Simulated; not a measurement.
# BN, pressure series

Consider BN in the h-BN type structure (space group P6_3/mmc, No. 194; layered, stacked along the Cartesian z axis).

```cif
data_B2N2
_chemical_formula_sum 'B2 N2'
_space_group_name_H-M_alt 'P63/mmc'
_space_group_IT_number 194
_space_group_name_Hall '-P 6c 2c'
_cell_length_a 2.50644
_cell_length_b 2.50644
_cell_length_c 6.61469
_cell_angle_alpha 90.000
_cell_angle_beta 90.000
_cell_angle_gamma 120.000
loop_
_atom_site_label
_atom_site_type_symbol
_atom_site_symmetry_multiplicity
_atom_site_Wyckoff_symbol
_atom_site_fract_x
_atom_site_fract_y
_atom_site_fract_z
_atom_site_occupancy
B1 B 2 c 0.33333 0.66667 0.25000 1
N1 N 2 d 0.66667 0.33333 0.25000 1
```

Cell and atoms are relaxed at each pressure.

All numbers come from PBE-D3(BJ)/PAW, no SOC.

Two rows of this table had their results exchanged by mistake.

| pressure | volume per atom (Å³) | shortest distance (Å) | band gap |
|---|---|---|---|
| pressure 1.8 GPa | 8.56 | 1.445 | 4.16 eV |
| pressure 9 GPa | 7.70 | 1.437 | 4.04 eV |
| pressure 18 GPa | 7.12 | 1.430 | 3.95 eV |
| pressure 30 GPa | 5.94 | 1.407 | 3.64 eV |
| pressure 45 GPa | 6.24 | 1.414 | 3.72 eV |
| pressure 60 GPa | 6.63 | 1.422 | 3.86 eV |

Problem. Which two?

Solution. The rows for pressure 30 GPa and pressure 60 GPa: the volume has to fall steadily with pressure, so 6.63 Å³ belongs to pressure 30 GPa and 5.94 Å³ to pressure 60 GPa.

From pressure 18 GPa on, the axis ratios lie over 15 % from the base's, so the cell there is far from its starting form. Load acts through the strain it causes; cell and atoms are relaxed under it. No phonon test of stability was made. Competing high-pressure phases were not computed.
